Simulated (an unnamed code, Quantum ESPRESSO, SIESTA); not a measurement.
# Code comparison for LiNbSe2 (P6_3/mmc, 8 atoms in the cell)

Self-consistent single point.

```xyz
8
Lattice="3.5333 0.0000 0.0000 -1.7667 3.0599 0.0000 0.0000 0.0000 13.5423" Properties=species:S:1:pos:R:3 pbc="T T T"
Li     0.0000     0.0000     0.0000
Li     0.0000     0.0000     6.7712
Nb     0.0000     0.0000     3.3856
Nb     0.0000     0.0000    10.1567
Se     0.0000     2.0400     1.7192
Se     1.7667     1.0200    11.8231
Se     1.7667     1.0200     8.4904
Se     0.0000     2.0400     5.0520
```

Shared settings, as the unnamed code writes them: kpoints.mp_grid.grid = 6 6 2; scf.occupations.method = fixed. Potentials and cutoffs stand in the table.

| code | model | pressure (GPa) | largest force (eV/Å) | gap on the mesh (eV) | cutoff |
|---|---|---|---|---|---|
| SIESTA | GGA PBEsol+U, numerical atomic orbitals DZP, PseudoDojo PBEsol standard norm-conserving potentials (rewritten from UPF to PSML) | -0.49 | 0.314 | 0.708 | grid 350 Ry |
| Quantum ESPRESSO | PBEsol+U, GBRV 1.5 ultrasoft (PBESOL) pseudopotentials | -3.58 | 0.304 | 0.630 | 40 Ry |
| unnamed code | PBEsol+U, PAW files made with PBE | -3.51 | 0.307 | 0.640 | default |

Hubbard term: ortho-atomic; U Nb-4d 1 eV.

Gaps are read on the mesh.

On the unnamed code's run: spin polarisation is off. The U value is a test value, and with U on an open shell several self-consistent states can exist.

The spread over the programs that give each value: pressure within 3.09 GPa; largest force within 0.010 eV/Å; gap on the mesh within 0.078 eV.

SIESTA uses small atom-centred bases, whose incompleteness enters pressures, forces and empty levels differently from a plane-wave cutoff. The unnamed code's pressure is given at a fixed set of plane waves, as the other plane-wave codes print theirs. The same U acts on different projectors in each program, which moves gaps, moments and pressures. In the pressure, SIESTA (by 3.06) lies more than 1 GPa from the median of the plane-wave programs. In the force vectors, SIESTA (by 0.619) lies more than 0.08 eV/Å from the median of the plane-wave programs: its largest forces have nearly the same size as theirs but point the opposite way, so the close match of the largest force in the table is no agreement.

The starting cell comes from a database of computed structures (which also holds hypothetical and non-ambient phases and stackings), without a prior relaxation at this level.

Keys are those of the unnamed code.
